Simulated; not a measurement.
# Response to strain in Lu

Base system: Lu in the hcp (Mg type) structure (space group P6_3/mmc, No. 194; relaxed with 0.1 eV smearing).

```
CELL_PARAMETERS angstrom
      3.50616     0.00000     0.00000
     -1.75308     3.03643     0.00000
      0.00000     0.00000     5.48202
ATOMIC_POSITIONS crystal
  Lu 0.66667 0.33333 0.75000
  Lu 0.33333 0.66667 0.25000
```

Strains are applied to the cell and any free atomic positions relax.

The values are results of an electronic-structure code, PBE, PAW, cutoff 420 eV, without spin-orbit coupling, not measurements.

Notes on the quantities. energy relative to the base: free energy F.

| isotropic strain (%) | energy relative to the base (meV/atom) |
|---|---|
| -3 | 36.4 |
| -2.5 | 25.0 |
| -2 | 15.8 |
| 0 | 0.0 |
| 1 | ? |
| 1.5 | 8.2 |
| 2 | 14.3 |
| 2.5 | 22.1 |
| 3 | 31.5 |

Question: Fit ΔE = Aε² + Bε³ (ε in %) to the rows shown and predict the withheld row.

Answer: Least squares on the printed values gives A = 3.77 and B = -0.091 meV/atom (largest residual 0.0 meV/atom); this predicts 3.7 meV/atom, and the run gives 3.7 meV/atom, in agreement.

Stability against distortions was not tested.
